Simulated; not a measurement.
Take GaN in the zinc blende structure (space group F-43m, No. 216; a = 4.4979 Å) as the base.

Computed with r2SCAN/PAW, no spin-orbit coupling.

Before the change:

- Band gap = 2.17 eV
- Electron mass = 0.17 mₑ (at Γ)
- Gap character = direct at Γ

One thing is altered: every N is replaced by F, then cell and atoms are relaxed.

Tabulated Pauling electronegativity and covalent radius: N 3.04, 0.71 Å; F 3.98, 0.57 Å.

Task: What does the calculation give for the band gap after the change?

Result: The band gap rises by 0.04 eV, from 2.17 eV to 2.21 eV.

Task: Estimate the effect on the electron mass.

Result: The electron mass becomes 0.34 mₑ along k, 0.68 mₑ across (at X) (base: 0.17 mₑ (at Γ)).

Task: Estimate the effect on the gap character.

Result: The gap becomes marginally indirect, from W to X (base: direct at Γ). The highest filled level at W lies only 0.004 eV above that at X, so the gap is nearly direct at X.

Effective masses come from finite differences of ±0.01 Å⁻¹. Along k means along the line from Γ to the band edge. Whether these cells are dynamically stable was not tested. As relaxed here, GaF is a hypothetical phase, not in the database extracts checked. This is not the structure that GaN has at room temperature and ambient pressure.
